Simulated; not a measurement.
Take Ti in the hcp (Mg type) structure (space group P6_3/mmc, No. 194; a = 2.940 Å, c = 4.654 Å; relaxed with 0.1 eV smearing) as the base. Axes: x lies along a and z along c of the hexagonal cell.

Calculations: Kohn–Sham DFT with the PBE functional, run with PAW and 420 eV plane waves, without spin-orbit coupling.

Strains are applied to the cell and any free atomic positions relax.

One change was made to it. Results:

The energy goes up by 2.2 meV/atom; the shortest interatomic distance goes up by 0.0283 Å (2.880 Å → 2.909 Å); the band gap stays zero.

Which change produced these results?
A. uniaxial strain ε_zz = +3.00 %
B. uniaxial strain ε_zz = −2.50 %
C. uniaxial strain ε_zz = −2.00 %
D. uniaxial strain ε_zz = +0.50 %
E. uniaxial strain ε_zz = +1.50 %

E, uniaxial strain ε_zz = +1.50 %. For comparison, the energy relative to the base in the other runs: uniaxial strain ε_zz = +3.00 % gives +8.6 meV/atom; uniaxial strain ε_zz = −2.50 % gives +6.6 meV/atom; uniaxial strain ε_zz = −2.00 % gives +4.2 meV/atom; uniaxial strain ε_zz = +0.50 % gives +0.2 meV/atom.

Whether these cells are dynamically stable was not tested. All final runs are without spin polarisation.
